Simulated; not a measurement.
Pb, response to strain

Consider Pb in the fcc (Cu type) structure (space group Fm-3m, No. 225; a = 4.934 Å; relaxed with 0.1 eV smearing). Axes: x, y, z lie along the cube axes.

Strains are applied to the cell and any free atomic positions relax; under biaxial strain the out-of-plane vector relaxes too.

All numbers come from PBEsol, scalar-relativistic without spin-orbit coupling.

Notes on the quantities. in-plane stress: mean in-plane stress (compression positive); energy relative to the base: free energy F.

```json
[
 {"variant": "base", "in-plane stress": "–", "energy relative to the base": "0 meV/atom", "out-of-plane strain": "–"},
 {"variant": "biaxial strain −2.00 %, plane normal [001], relaxed out of plane", "in-plane stress": "+0.7 GPa", "energy relative to the base": "+2.7 meV/atom", "out-of-plane strain": "+3.14 %"},
 {"variant": "biaxial strain −1.50 %, plane normal [001], relaxed out of plane", "in-plane stress": "+0.5 GPa", "energy relative to the base": "+1.5 meV/atom", "out-of-plane strain": "+2.33 %"},
 {"variant": "biaxial strain −1.00 %, plane normal [001], relaxed out of plane", "in-plane stress": "+0.4 GPa", "energy relative to the base": "+0.7 meV/atom", "out-of-plane strain": "+1.51 %"},
 {"variant": "biaxial strain −0.50 %, plane normal [001], relaxed out of plane", "in-plane stress": "+0.2 GPa", "energy relative to the base": "+0.2 meV/atom", "out-of-plane strain": "+0.74 %"},
 {"variant": "biaxial strain +0.50 %, plane normal [001], relaxed out of plane", "in-plane stress": "-0.2 GPa", "energy relative to the base": "+0.2 meV/atom", "out-of-plane strain": "-0.75 %"},
 {"variant": "biaxial strain +1.00 %, plane normal [001], relaxed out of plane", "in-plane stress": "-0.3 GPa", "energy relative to the base": "+0.7 meV/atom", "out-of-plane strain": "-1.50 %"},
 {"variant": "biaxial strain +1.50 %, plane normal [001], relaxed out of plane", "in-plane stress": "-0.5 GPa", "energy relative to the base": "+1.4 meV/atom", "out-of-plane strain": "-2.25 %"},
 {"variant": "biaxial strain +2.00 %, plane normal [001], relaxed out of plane", "in-plane stress": "-0.6 GPa", "energy relative to the base": "+2.4 meV/atom", "out-of-plane strain": "-3.03 %"},
 {"variant": "biaxial strain +2.50 %, plane normal [001], relaxed out of plane", "in-plane stress": "-0.7 GPa", "energy relative to the base": "+3.6 meV/atom", "out-of-plane strain": "-3.82 %"}
]
```

Stability against distortions was not tested.
